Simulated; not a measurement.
Structure of amorphous Si21O42 on fcc Ir (111) (periodic cell): The frame is taken from a snapshot of dynamics held at 300 K (mean kinetic temperature of the stretch 337 K), run with the CHGNet potential and a short-range wall. O atoms were pushed apart under 1.9 Å during the dynamics, to hinder bonds among them. The film was packed at a set density and make-up, and crystal atoms are held in the hot stages. The stretch lasted under a few ps.

```
Ir16O14Si7
1.0
    8.21159     0.00000     0.00000
    0.00000     9.48193     0.00000
    0.00000     0.00000    21.22971
Ir Si O
48 21 42
Direct
  0.98240   0.15763   0.01846
  0.16828   0.41410   0.01498
  0.02031   0.66840   0.02050
  0.17776   0.91390   0.01229
  0.33559   0.16374   0.01164
  0.48738   0.41325   0.01871
  0.35023   0.66096   0.01415
  0.49265   0.91807   0.01401
  0.66412   0.16155   0.01175
  0.83957   0.42305   0.01998
  0.66909   0.66254   0.00905
  0.82970   0.91129   0.01755
  0.16667   0.08334   0.11940
  0.00000   0.33333   0.11940
  0.16667   0.58333   0.11940
  0.00000   0.83333   0.11940
  0.50000   0.08334   0.11940
  0.33333   0.33333   0.11940
  0.50000   0.58333   0.11940
  0.33333   0.83333   0.11940
  0.83333   0.08334   0.11940
  0.66667   0.33333   0.11940
  0.83333   0.58333   0.11940
  0.66667   0.83333   0.11940
  0.00000   0.00000   0.22468
  0.16667   0.25000   0.22468
  0.00000   0.50000   0.22468
  0.16667   0.74999   0.22468
  0.33333   0.00000   0.22468
  0.50000   0.25000   0.22468
  0.33333   0.50000   0.22468
  0.50000   0.74999   0.22468
  0.66667   0.00000   0.22468
  0.83333   0.25000   0.22468
  0.66667   0.50000   0.22468
  0.83333   0.74999   0.22468
  0.00427   0.16996   0.33346
  0.14228   0.41786   0.33229
  0.99204   0.68776   0.33646
  0.15643   0.92895   0.32974
  0.32287   0.18295   0.32604
  0.48881   0.41389   0.32668
  0.30241   0.65407   0.33411
  0.46961   0.91026   0.32873
  0.67842   0.16316   0.32185
  0.81532   0.42412   0.32579
  0.65828   0.66409   0.32603
  0.81608   0.91479   0.33325
  0.97951   0.41053   0.91943
  0.07655   0.26800   0.64293
  0.88257   0.08291   0.56342
  0.67572   0.17126   0.77953
  0.71587   0.62456   0.51346
  0.85977   0.44158   0.72774
  0.40242   0.79456   0.50365
  0.11319   0.87883   0.85598
  0.03928   0.77910   0.52669
  0.86447   0.71443   0.92572
  0.49526   0.40007   0.48762
  0.59573   0.14206   0.64623
  0.31184   0.47709   0.88181
  0.44819   0.86461   0.63706
  0.15543   0.58626   0.77927
  0.12336   0.76564   0.66753
  0.42218   0.41499   0.61921
  0.62313   0.27526   0.91403
  0.63387   0.63437   0.66062
  0.56335   0.09551   0.48157
  0.00156   0.01734   0.74015
  0.68298   0.45014   0.49212
  0.60042   0.80112   0.67298
  0.21109   0.76285   0.48162
  0.15569   0.61321   0.70161
  0.54908   0.12759   0.72269
  0.89746   0.68178   0.49133
  0.59115   0.10464   0.40681
  0.77570   0.09113   0.63274
  0.83030   0.06799   0.77359
  0.40228   0.47092   0.54740
  0.98073   0.88055   0.69649
  0.48479   0.39154   0.89505
  0.92350   0.85873   0.88714
  0.01488   0.20380   0.57458
  0.73333   0.33368   0.76009
  0.42979   0.43770   0.41883
  0.30835   0.50132   0.80570
  0.48661   0.02231   0.61343
  0.56153   0.29816   0.61841
  0.77461   0.58775   0.70833
  0.22723   0.92275   0.91484
  0.39956   0.76113   0.57801
  0.12545   0.73869   0.81078
  0.97756   0.93942   0.53812
  0.45584   0.95128   0.49061
  0.07941   0.14539   0.69795
  0.15604   0.36437   0.88811
  0.81868   0.32498   0.89573
  0.30495   0.62962   0.91637
  0.93045   0.37877   0.66208
  0.48257   0.53547   0.67222
  0.11308   0.99638   0.80166
  0.70937   0.61110   0.58996
  0.06910   0.71678   0.59607
  0.74894   0.10453   0.51083
  0.29092   0.84684   0.68153
  0.59097   0.16217   0.84827
  0.55628   0.69789   0.47781
  0.95754   0.58035   0.89556
  0.24955   0.35226   0.64406
  0.45863   0.23291   0.50230
  0.00252   0.47134   0.78044
```

The numbers are results of PBE, scalar-relativistic without spin-orbit coupling (plane waves to 420 eV, PAW), not measurements. Sampling: a 2×2×1 Γ-centred mesh; Fermi-Dirac width 0.1 eV; no spin polarisation.

Q: What static pressure (without the ions' kinetic part) does the frame have on this sampling and cutoff?

A: 0.02 GPa

Q: List the forces that the calculation returns.

A: 
| atom | Fx | Fy | Fz |
|---|---|---|---|
| Ir1 | 1.52 | 0.61 | -0.33 |
| Ir2 | -0.26 | -0.59 | 0.64 |
| Ir3 | -1.35 | 0.55 | -0.36 |
| Ir4 | -0.58 | 0.43 | -0.58 |
| Ir5 | -0.38 | 0.04 | 1.39 |
| Ir6 | 1.15 | 0.02 | -0.57 |
| Ir7 | -1.23 | 0.29 | -0.84 |
| Ir8 | 0.91 | -0.13 | 0.73 |
| Ir9 | -0.51 | 0.19 | 0.09 |
| Ir10 | -0.34 | -0.89 | -0.31 |
| Ir11 | 0.49 | 0.46 | -0.09 |
| Ir12 | 0.11 | 0.65 | -0.10 |
| Ir13 | -0.05 | -0.10 | -0.19 |
| Ir14 | 0.31 | -0.04 | 0.35 |
| Ir15 | 0.76 | -0.48 | 1.35 |
| Ir16 | 0.30 | 0.13 | 0.29 |
| Ir17 | -0.15 | -0.19 | 0.08 |
| Ir18 | -0.19 | -0.31 | 0.94 |
| Ir19 | 0.16 | 0.06 | 0.17 |
| Ir20 | -0.03 | -0.18 | -0.26 |
| Ir21 | -0.32 | -0.27 | 0.86 |
| Ir22 | -0.04 | -0.08 | 0.54 |
| Ir23 | 0.11 | 0.33 | 0.65 |
| Ir24 | -0.19 | -0.25 | 0.26 |
| Ir25 | -0.22 | 0.11 | 0.09 |
| Ir26 | -0.29 | 0.09 | -0.29 |
| Ir27 | -0.12 | 0.17 | -0.13 |
| Ir28 | -0.10 | -0.13 | 0.19 |
| Ir29 | -0.07 | 0.06 | -0.17 |
| Ir30 | -0.05 | -0.09 | -0.20 |
| Ir31 | -0.32 | 0.12 | -0.13 |
| Ir32 | -0.50 | 0.28 | 0.05 |
| Ir33 | -0.10 | -0.30 | -0.55 |
| Ir34 | 0.22 | 0.09 | -0.29 |
| Ir35 | -0.54 | 0.08 | -0.30 |
| Ir36 | -0.11 | 0.15 | 0.28 |
| Ir37 | -0.78 | -0.28 | -0.94 |
| Ir38 | -0.06 | 0.29 | -0.99 |
| Ir39 | -0.51 | -1.17 | -1.16 |
| Ir40 | -0.07 | -0.73 | -0.32 |
| Ir41 | -0.17 | -1.36 | 0.15 |
| Ir42 | 0.42 | 0.96 | 0.89 |
| Ir43 | 1.10 | 1.09 | -1.22 |
| Ir44 | 1.78 | -0.03 | -0.35 |
| Ir45 | -1.22 | 0.45 | 1.66 |
| Ir46 | 1.15 | -0.58 | 0.55 |
| Ir47 | 0.18 | 0.86 | 0.19 |
| Ir48 | 0.35 | -0.34 | -1.21 |
| Si49 | -0.52 | 0.94 | -0.30 |
| Si50 | -0.81 | 0.28 | 1.28 |
| Si51 | -0.24 | -0.94 | 1.57 |
| Si52 | 0.18 | 0.76 | -0.55 |
| Si53 | -0.37 | -2.75 | -0.21 |
| Si54 | 0.82 | -0.41 | 0.68 |
| Si55 | -0.43 | -1.40 | -0.12 |
| Si56 | -0.81 | -0.46 | 0.31 |
| Si57 | 0.49 | -0.49 | -0.82 |
| Si58 | -0.34 | 1.16 | 0.48 |
| Si59 | -0.02 | -0.59 | -0.10 |
| Si60 | -0.92 | 0.39 | 2.42 |
| Si61 | 1.12 | -0.26 | -0.04 |
| Si62 | -1.30 | 0.28 | -0.24 |
| Si63 | -2.00 | -0.08 | -2.36 |
| Si64 | -1.77 | -0.30 | 0.76 |
| Si65 | -1.34 | 0.89 | 1.19 |
| Si66 | 1.16 | -2.20 | -2.55 |
| Si67 | 2.24 | 0.52 | -0.21 |
| Si68 | 0.17 | 0.08 | -0.35 |
| Si69 | -0.86 | 1.93 | 0.28 |
| O70 | 1.70 | 1.74 | 0.15 |
| O71 | 1.00 | -0.54 | 0.52 |
| O72 | -0.52 | 0.46 | 0.64 |
| O73 | -0.22 | 0.79 | 0.64 |
| O74 | 0.12 | 0.24 | -0.94 |
| O75 | -0.49 | 0.34 | 0.26 |
| O76 | -0.12 | -0.10 | -0.70 |
| O77 | 2.61 | -0.77 | -1.58 |
| O78 | 0.55 | -0.60 | -0.40 |
| O79 | -0.75 | 0.76 | 0.21 |
| O80 | 0.93 | -2.22 | -1.12 |
| O81 | -0.24 | 0.76 | 0.52 |
| O82 | -0.63 | -0.94 | 0.09 |
| O83 | 1.44 | 0.54 | -0.09 |
| O84 | -0.45 | -0.44 | 0.37 |
| O85 | -0.65 | 0.18 | -0.62 |
| O86 | 1.06 | 0.29 | 0.18 |
| O87 | -1.34 | -0.18 | -0.76 |
| O88 | 0.91 | -1.11 | 0.38 |
| O89 | 0.14 | 0.61 | 0.72 |
| O90 | -0.11 | -0.09 | 0.42 |
| O91 | 0.44 | 0.71 | 0.65 |
| O92 | 0.66 | -0.43 | 0.43 |
| O93 | -0.12 | 0.61 | 0.26 |
| O94 | 0.42 | 1.92 | -0.31 |
| O95 | 0.45 | 0.23 | -0.56 |
| O96 | -0.26 | -0.10 | 0.57 |
| O97 | -0.56 | -0.07 | -0.67 |
| O98 | 0.42 | -0.32 | 0.71 |
| O99 | 0.65 | -0.45 | -0.31 |
| O100 | -2.03 | -1.50 | -1.17 |
| O101 | 0.90 | 0.62 | 0.37 |
| O102 | -0.01 | 0.87 | -0.68 |
| O103 | 0.38 | 0.11 | 0.95 |
| O104 | -1.66 | 0.09 | -1.02 |
| O105 | 0.28 | 1.33 | -0.09 |
| O106 | 0.33 | 0.99 | 1.54 |
| O107 | 0.45 | 0.29 | 0.06 |
| O108 | -0.12 | -1.00 | -0.78 |
| O109 | -0.27 | -0.64 | -0.45 |
| O110 | 0.28 | -0.70 | -0.18 |
| O111 | -0.16 | 0.34 | 0.12 |
(forces in eV/Å)
